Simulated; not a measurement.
**Worked sum: formation energy of Sc11Ga25N36 (P1) from the elements**

Consider the formation energy of Sc11Ga25N36 (P1) from the elements. Reaction: 11 Sc (hcp) + 25 Ga (Cmce) + 18 N2 (gas) → Sc11Ga25N36 (P1). The sign is products less reactants. The value is per atom of the solid.

Sc11Ga25N36 (P1), 72 atoms in the cell; this is a structure built by hand that this text hasn't matched to a measured one. Conventional cell: a = 9.9480 Å, b = 9.9552 Å, c = 10.5565 Å, α = 90.01°, β = 90.04°, γ = 119.91°.

Method: PAW, neutral cells at 0 K with nuclei at rest, on structures from PBE. The program runs with its default PAW set. Other levels take these structures. The lattices are those relaxed with PBE, so at other levels the solids can be strained, which adds to the spread. Larger cells are relaxed from a start prepared with the learned potential CHGNet, on a coarser mesh till forces fall under 0.03 eV/Å, which some starts already meet. A dispersion term (D3(BJ), or D4 for r2SCAN) was computed beside these levels and is taken off wherever the name lacks it.

Total energies of the cells in eV, at zero smearing width. They compare only within one column; the weights balance every element.

| cell | atoms | weight | r2SCAN | r2SCAN+D4 |
|---|---|---|---|---|
| Sc11Ga25N36 (P1) | 72 | +1 | -132226.83437 | -132236.17613 |
| Sc (hcp) | 2 | −11/2 | -4281.14475 | -4281.32031 |
| Ga (Cmce) | 4 | −25/4 | -15161.02595 | -15161.62017 |
| N2 (gas) | 2 | −18 | -769.61785 | -769.62015 |

r2SCAN: (-132226.83437) − 11/2 × (-4281.14475) − 25/4 × (-15161.02595) − 18 × (-769.61785) = -71.005 eV; dividing by 72 atoms gives -0.99 eV/atom.

r2SCAN+D4: (-132236.17613) − 11/2 × (-4281.32031) − 25/4 × (-15161.62017) − 18 × (-769.62015) = -75.626 eV; dividing by 72 atoms gives -1.05 eV/atom.

What follows from the r2SCAN value: A formula unit of Sc11Ga25N36 has 72 atoms, so it forms with -0.9862 × 72 = -71.006 eV, or -6851.0 kJ/mol at 96.485 kJ/mol per eV.
